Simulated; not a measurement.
Consider interstitial H in wurtzite AlN with all lengths changed by +1 %, charge state +1. Calculation: PBE, PAW (plane waves to 420 eV).

Cell of 72 host sites held at the strained lattice (strain from the relaxed PBE one, atoms relaxed); a 2×2×2 k-point mesh shifted by half a step along c; Fermi-Dirac width 0.01 eV, spin-restricted; finite-size errors left in. No zero-point or tunnelling terms. The charge state is imposed; whether it is stable for some Fermi level was not computed. Sites that were not tried may lie lower. The start lies 0.25 eV above the lowest site run (PBE).

Relaxed starting cell (atoms counted from 1):

```xyz
73
Lattice="9.4847 0.0000 0.0000 -4.7423 8.2140 0.0000 0.0000 0.0000 10.1367" Properties=species:S:1:pos:R:3 pbc="T T T"
Al     1.6168     1.0406     2.6008
Al     1.5755     0.9273     7.5762
Al    -0.0140     3.6624     2.5207
Al    -0.0067     3.6540     7.5879
Al    -1.5596     6.3725     2.5265
Al    -1.5725     6.3800     7.5671
Al     4.7461     0.9218     2.5283
Al     4.7396     0.9134     7.5909
Al     3.1493     3.6538     2.5269
Al     3.1513     3.6527     7.5967
Al     1.5603     6.3893     2.5207
Al     1.5711     6.3870     7.5879
Al     7.8947     0.9141     2.5363
Al     7.8966     0.9130     7.5941
Al     6.3138     3.6369     2.5283
Al     6.3178     3.6468     7.5909
Al     4.6460     6.2872     2.6013
Al     4.7238     6.3801     7.5763
Al    -0.0200     1.8373     5.0708
Al    -0.0029     1.8295    10.1105
Al    -1.5973     4.5618     5.0516
Al    -1.5862     4.5520    10.1122
Al    -3.1783     7.3071     5.0767
Al    -3.1349     7.2824     9.9540
Al     3.1690     1.8365     5.0790
Al     3.1625     1.8276    10.1160
Al     1.5683     4.5666     5.0583
Al     1.5747     4.5630    10.1218
Al    -0.0104     7.3105     5.0516
Al     0.0038     7.3058    10.1122
Al     6.3174     1.8247     5.0638
Al     6.3219     1.8222    10.1215
Al     4.7331     4.5453     5.0791
Al     4.7378     4.5559    10.1160
Al     3.1378     7.3069     5.0710
Al     3.1532     7.2960    10.1105
N      1.5772     0.9236     4.4836
N      1.5812     0.9114     9.5135
N     -0.0146     3.6561     4.4476
N     -0.0047     3.6491     9.5245
N     -1.6128     6.4032     4.4306
N     -1.5623     6.3742     9.5058
N      4.7348     0.9179     4.4545
N      4.7392     0.9119     9.5246
N      3.1502     3.6533     4.4555
N      3.1543     3.6511     9.5284
N      1.5653     6.3927     4.4476
N      1.5764     6.3878     9.5246
N      7.8984     0.9120     4.4595
N      7.9044     0.9086     9.5294
N      6.3115     3.6486     4.4546
N      6.3189     3.6480     9.5245
N      4.7277     6.3803     4.4838
N      4.7406     6.3834     9.5137
N      0.0069     1.8182     1.9236
N     -0.0094     1.8290     6.9935
N     -1.6066     4.5805     1.9134
N     -1.5883     4.5628     6.9794
N     -3.2654     7.3576     1.8797
N     -3.1676     7.3010     7.0047
N      3.1712     1.8370     1.9201
N      3.1602     1.8296     6.9973
N      1.5690     4.5663     1.9206
N      1.5727     4.5642     6.9890
N     -0.0312     7.3093     1.9134
N     -0.0067     7.3023     6.9794
N      6.3258     1.8198     1.9199
N      6.3186     1.8241     6.9925
N      4.7338     4.5432     1.9200
N      4.7346     4.5566     6.9974
N      3.1682     7.2931     1.9236
N      3.1503     7.3018     6.9936
H      0.6167    -0.3618     1.5522
```
Cell charge +1.

End state 1 differs by these moves (Å; atoms that move under 0.08 Å are left out):

```csv
atom,element,Δx,Δy,Δz
1,Al,-0.04,-0.13,-0.06
13,Al,-0.04,0.13,0.06
17,Al,0.18,0.00,0.00
24,Al,-0.03,0.01,0.16
36,Al,-0.03,-0.01,-0.16
59,N,0.08,-0.06,0.04
71,N,0.08,0.06,-0.04
73,H,-1.25,0.00,0.00
```

Q: What is the computed forward and backward barriers to end state 1 (PBE, PAW)?

A: forward 0.76 eV, backward 0.76 eV; at the saddle point atom 73 has neighbours Al at 1.74; 2 N at 1.43 Å. The saddle point's order was not checked, and it lies on a symmetry element of the cell, where a band can be held.
